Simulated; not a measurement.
Ge on the (100) surface of germanium (2x1 monohydride; a constructed slab, bottom: dihydride, held), one in a cell of 66 Å², energies for each. Energies are against bulk germanium, per atom (not a free atom), without zero-point or thermal terms; each row is named by its start.

Computed with PBE (plane waves to 420 eV, PAW).

Set-up: 45 atoms, 12.3 Å thick at the start with caps and adatoms under the adsorbate (thin: gaps and levels are the slab's own); mesh 3x3x1; 0.01 eV smearing; dipole correction on; 24 atoms held, the rest relaxed; each run with such symmetry as its start has; spin-polarised, no spin-orbit, no U, no dispersion correction.

A negative adsorption energy means that the adsorbate is more stable on the surface than in its reference. Starts that drift may end in the same place. Heights count from the host atoms within 0.3 Å of the top one. Moments of ungapped slabs depend on the mesh.

```json
[
 {"starting site": "top H (the adsorbate took H from the surface, giving HGe)", "E_ads (eV)": "1.60", "height (Å)": "0.93", "nearest host atom (Å)": "–", "bonded to": "Ge", "change of the vacuum step (eV)": "-0.08", "lateral drift (Å)": "0.5", "moment (μB)": "0.0"},
 {"starting site": "hollow H-H-H-H over Ge at depth 4.3 Å", "E_ads (eV)": "2.77", "height (Å)": "0.03", "nearest host atom (Å)": "Ge 2.82", "bonded to": "4 Ge", "change of the vacuum step (eV)": "-0.17", "lateral drift (Å)": "0.0", "moment (μB)": "0.2"},
 {"starting site": "bridge H-H (span 4.1 Å) (the adsorbate ended below the top plane of the host)", "E_ads (eV)": "1.85", "height (Å)": "-0.77", "nearest host atom (Å)": "Ge 2.43", "bonded to": "3 Ge", "change of the vacuum step (eV)": "0.22", "lateral drift (Å)": "0.6", "moment (μB)": "0.0"},
 {"starting site": "bridge H-H (span 3.6 Å)", "E_ads (eV)": "2.73", "height (Å)": "0.82", "nearest host atom (Å)": "H 2.01", "bonded to": "2 Ge", "change of the vacuum step (eV)": "-0.22", "lateral drift (Å)": "0.0", "moment (μB)": "0.2"}
]
```
